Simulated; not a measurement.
The starting structures come from a database of crystals and need not be the phases stable at ambient conditions.

By PBEsol, the system below comes out a metal.

Without scattering a metal conducts by its projected Fermi surface.

Consider the following.

```yaml
crystal:
  lattice:
    - [4.37452, 0.00000, 0.00000]
    - [-2.18726, 3.78845, 0.00000]
    - [2.18726, 1.26282, 6.96225]
  atoms:
    - { symbol: Ag, position: [0.00000, 0.50000, 0.50000] }
    - { symbol: Sb, position: [0.00000, 0.00000, 0.00000] }
    - { symbol: Te, position: [0.50736, 0.75368, 0.73896] }
    - { symbol: Te, position: [0.49264, 0.24632, 0.26104] }
```

The cell is taken as given; by PBEsol it stands under a pressure of -3.3 GPa.

The current flows along the normal of the first two printed cell vectors, the (001) plane of the conventional cell. No spin-orbit coupling; the value is a mean over 0.1 eV about the Fermi level.

Question: State the ballistic conductance per area according to PBEsol.

Answer: 0.22 × 10¹⁵ S/m² for both spins.
